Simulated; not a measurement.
A 95-atom cell of Ba on the Zr site + O vacancy in monoclinic ZrO2, charge +1, off equilibrium (a step of a relaxation). Calculation: PBE, PAW (plane waves to 420 eV). 2×2×2 shifted k-points, spin-polarised from a moment of 1 μB. The relaxation began from the geometry relaxed at the charge before, with small random moves.

```
95
Lattice="10.379 0.000 -0.006 0.000 10.484 0.000 -1.801 0.000 10.606" Properties=species:S:1:pos:R:3 pbc="T T T"
Ba     1.180    -0.079     1.323
Zr     0.796     2.460     3.761
Zr     3.493     2.799     1.530
Zr     3.097     5.004     4.179
O     -0.356     0.845     4.434
O      0.075     2.008     1.842
O      1.495     3.927     5.194
O      1.935     3.979     2.557
O      2.479     1.390     2.936
O      2.940     1.380     0.056
O      4.331     3.558     3.462
O      4.719     4.318     0.802
Zr     0.330     0.219     6.433
Zr    -0.104     2.344     9.095
Zr     2.608     2.866     6.868
Zr     2.129     4.979     9.497
O     -1.352     0.856     9.615
O     -0.832     1.787     7.090
O      0.532     3.877    10.505
O      1.025     3.968     7.846
O      1.487     1.258     8.068
O      1.917     1.373     5.484
O      3.389     3.530     8.746
O      3.851     4.330     6.090
Zr     1.252     5.432     1.115
Zr     0.878     7.611     3.804
Zr     3.612     7.907     1.391
Zr     3.025    10.454     4.361
O     -0.336     6.125     4.448
O      0.207     7.200     1.758
O      1.435     9.169     5.206
O      2.413     6.452     2.733
O      2.847     6.458     0.099
O      2.785     8.991     2.929
O      4.774     9.554     0.865
Zr     0.398     5.466     6.423
Zr    -0.077     7.596     9.038
Zr     2.609     8.102     6.836
Zr     2.164    10.284     9.491
O     -1.296     6.107     9.777
O     -0.825     6.996     7.101
O      0.772     8.934    10.386
O      1.020     9.204     7.803
O      1.512     6.501     8.063
O      1.981     6.604     5.423
O      3.400     8.805     8.701
O      3.917     9.470     6.002
Zr     6.467     0.215     1.109
Zr     6.030     2.405     3.736
Zr     8.704     2.845     1.547
Zr     8.281     4.967     4.241
O      4.871     0.805     4.439
O      5.255     1.734     1.843
O      6.676     3.892     5.197
O      7.092     3.962     2.545
O      7.614     1.251     2.760
O      8.015     1.396     0.072
O      9.387     3.476     3.559
O      9.812     4.500     0.888
Zr     5.587     0.225     6.400
Zr     5.093     2.398     9.055
Zr     7.808     2.860     6.851
Zr     7.350     5.019     9.493
O      3.899     0.889     9.797
O      4.299     1.667     7.117
O      5.727     3.929    10.469
O      6.200     3.982     7.833
O      6.651     1.312     8.017
O      7.157     1.341     5.409
O      8.530     3.497     8.801
O      9.024     4.394     6.158
Zr     6.445     5.399     1.096
Zr     6.211     7.541     3.848
Zr     8.666     7.999     1.579
Zr     8.277    10.267     4.185
O      4.770     6.278     4.534
O      5.294     6.998     1.973
O      6.678     9.091     5.179
O      7.093     9.151     2.584
O      7.640     6.463     2.826
O      8.009     6.588     0.142
O      9.535     8.767     3.443
O      9.351     9.682     0.779
Zr     5.538     5.465     6.439
Zr     5.062     7.613     9.060
Zr     7.818     8.085     6.883
Zr     7.316    10.307     9.399
O      3.811     6.193     9.879
O      4.298     6.905     7.194
O      5.591     9.129    10.433
O      6.218     9.219     7.811
O      6.675     6.521     8.085
O      7.188     6.558     5.456
O      8.546     8.721     8.811
O      8.966     9.623     6.133
```

### Question
Which atoms (counted from 1) feel the largest forces, and how much energy is released by the end of this relaxation?

### Answer

| atom | Fx | Fy | Fz | size (eV/Å) |
|---|---|---|---|---|
| Zr74 | 0.04 | -0.51 | 0.32 | 0.61 |
| O90 | 0.34 | 0.30 | 0.18 | 0.48 |
| Zr85 | -0.25 | -0.31 | -0.22 | 0.46 |
| Zr87 | 0.10 | 0.22 | -0.33 | 0.41 |
| O6 | -0.18 | 0.22 | 0.13 | 0.32 |
| Zr48 | -0.12 | 0.27 | 0.05 | 0.30 |
Relaxation lowers the energy by 0.12 eV.
